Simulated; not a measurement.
A 53-atom cell of W vacancy + Ru on the W site in bcc W, charge 0, off equilibrium (a step of a relaxation). Level of theory: PBE, PAW (plane waves to 420 eV). 4×4×4 shifted k-points, no spin polarisation. The relaxation began from host sites. No random moves were made, so the site's symmetry is held.

```
53
Lattice="9.553 0.000 0.000 0.000 9.553 0.000 0.000 0.000 9.553" Properties=species:S:1:pos:R:3 pbc="T T T"
Ru     1.588     1.588     1.588
W      0.002     0.002     3.090
W      1.581     1.581     4.717
W      0.004     0.004     6.453
W      1.509     1.509     8.083
W      0.002     3.090     0.002
W      1.581     4.717     1.581
W     -0.037     3.154     3.154
W      1.561     4.760     4.760
W      0.008     3.133     6.398
W      1.565     4.755     7.995
W      0.004     6.453     0.004
W      1.509     8.083     1.509
W      0.008     6.398     3.133
W      1.565     7.995     4.755
W      0.002     6.406     6.406
W      1.535     8.056     8.056
W      3.090     0.002     0.002
W      4.717     1.581     1.581
W      3.154    -0.037     3.154
W      4.760     1.561     4.760
W      3.133     0.008     6.398
W      4.755     1.565     7.995
W      3.154     3.154    -0.037
W      4.760     4.760     1.561
W      3.162     3.162     3.162
W      4.790     4.790     4.790
W      3.133     3.133     6.403
W      4.784     4.784     7.986
W      3.133     6.398     0.008
W      4.755     7.995     1.565
W      3.133     6.403     3.133
W      4.784     7.986     4.784
W      3.127     6.403     6.403
W      4.765     7.990     7.990
W      6.453     0.004     0.004
W      8.083     1.509     1.509
W      6.398     0.008     3.133
W      7.995     1.565     4.755
W      6.406     0.002     6.406
W      8.056     1.535     8.056
W      6.398     3.133     0.008
W      7.995     4.755     1.565
W      6.403     3.133     3.133
W      7.986     4.784     4.784
W      6.403     3.127     6.403
W      7.990     4.765     7.990
W      6.406     6.406     0.002
W      8.056     8.056     1.535
W      6.403     6.403     3.127
W      7.990     7.990     4.765
W      6.408     6.408     6.408
W      8.036     8.036     8.036
```

Problem. Which atoms (counted from 1) feel the largest forces, and how much energy is released from this frame to the end of the relaxation?

Solution. 
| atom | Fx | Fy | Fz | size (eV/Å) |
|---|---|---|---|---|
| W17 | 0.74 | -1.26 | -1.26 | 1.93 |
| W41 | -1.26 | 0.74 | -1.26 | 1.93 |
| W49 | -1.26 | -1.26 | 0.74 | 1.93 |
| W13 | 0.93 | -1.21 | 0.93 | 1.79 |
| W37 | -1.21 | 0.93 | 0.93 | 1.79 |
| W5 | 0.93 | 0.93 | -1.21 | 1.79 |
From this frame to the end, the energy falls by 1.63 eV. Most of that is strain from a step that overshot and lies above the starting geometry: from the host sites, relaxation lowers the energy by only 0.12 eV.
